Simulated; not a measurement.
**Response to strain in CsPbCl3**

Start from CsPbCl3 in the cubic perovskite structure (space group Pm-3m, No. 221; a = 5.521 Å). Axes: x, y, z lie along the cube axes.

Strains are applied to the cell and any free atomic positions relax; under biaxial strain the out-of-plane vector relaxes too.

Calculations: plane-wave PAW DFT at the LDA level (unnamed code 420 eV), no spin-orbit coupling.

| biaxial strain, plane normal [001], relaxed out of plane (%) | band gap (eV) |
|---|---|
| 0 | 1.53 |
| 0.6 | 1.56 |
| 1.2 | 1.59 |
| 1.8 | 1.61 |
| 2.4 | ? |
| 3 | 1.66 |

**Question.** Fit E_g = E₀ + Dε (ε in %) to the rows shown and predict the withheld row.

**Answer.** Least squares on the printed values gives E₀ = 1.53 eV, D = 42.8 meV per % of strain (largest residual 0.01 eV); this predicts 1.64 eV, and the run gives 1.64 eV, in agreement.

Spin-orbit coupling, missing from the scalar runs, can matter with Pb. No phonon test of stability was made. Many cubic perovskites are stable only at high temperature; tilts and polar distortions were not tested. This is not the structure that CsPbCl3 has at room temperature and ambient pressure.
